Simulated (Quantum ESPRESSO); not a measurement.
How a calculation on a (100) slab of KBr (cut from a parent of space group no. 225; 4 atoms in the cell) responds to its settings

```
KBr
1.0
    4.75609     0.00000     0.00000
    0.00000     4.75609     0.00000
    0.00000     0.00000    17.29450
Br K
2 2
Cartesian
  0.00000   0.00000   7.00000
 -2.37805   2.37805  10.29450
  0.00000   0.00000  10.29450
 -2.37805   2.37805   7.00000
```

Base run A: revPBE, PseudoDojo standard norm-conserving (PBE) pseudopotentials (Quantum ESPRESSO), self-consistent single point.

Its settings: ecutwfc = 75 Ry; occupations = smearing; smearing = fd; degauss = 0.0036749 Ry; input_dft = revpbe; potentials = {Br: Br.upf, K: K.upf}; K_POINTS = automatic 7 7 1 0 0 0; conv_thr = 1e-08 Ry; mixing_beta = 0.2.

The starting cell comes from a database of computed structures (which also holds hypothetical and non-ambient phases and stackings), without a prior relaxation at this level. The slab is cut from that crystal, and its faces are unrelaxed. Its lattice was rescaled in the plane by a random factor within 2.5 % of one. Spin polarisation is off, though cut faces can carry moments; a gap of a slab can lie between surface states.

Runs:
- B: ecutwfc: 75 Ry → 40 Ry; pseudopotentials: {Br: Br.upf, K: K.upf} → {Br: br_pbe_v1.4.uspp.F.UPF, K: k_pbe_v1.4.uspp.F.UPF}; ecutrho: default → 200 Ry
- C: ecutwfc: 75 Ry → 55 Ry; pseudopotentials: {Br: Br.upf, K: K.upf} → {Br: Br.pbe-n-kjpaw_psl.1.0.0.UPF, K: K.pbe-spn-kjpaw_psl.1.0.0.UPF}; ecutrho: default → 385 Ry
- D: ecutwfc: 75 Ry → 55 Ry; pseudopotentials: {Br: Br.upf, K: K.upf} → {Br: Br.pbe-n-rrkjus_psl.1.0.0.UPF, K: K.pbe-spn-rrkjus_psl.1.0.0.UPF}; ecutrho: default → 385 Ry
- E: ecutwfc: 75 Ry → 80 Ry; potentials: PseudoDojo stringent norm-conserving (PBE)

| run | largest force (eV/Å) | gap on the mesh (eV) | valence electrons |
|---|---|---|---|
| A | 0.157 | 4.416 | 32 |
| B | 0.160 | 4.401 | 32 |
| C | 0.160 | 4.389 | 32 |
| D | 0.158 | 4.390 | 32 |
| E | 0.160 | 4.400 | 52 |

Run E against A: The largest force moves little (0.157 to 0.160 eV/Å) and the gap on the mesh goes from 4.416 to 4.400 eV.

Run C against A: The largest force moves little (0.157 to 0.160 eV/Å) and the gap on the mesh goes from 4.416 to 4.389 eV.

Run B against A: The largest force hardly changes (0.157 to 0.160 eV/Å) and the gap on the mesh goes from 4.416 to 4.401 eV.
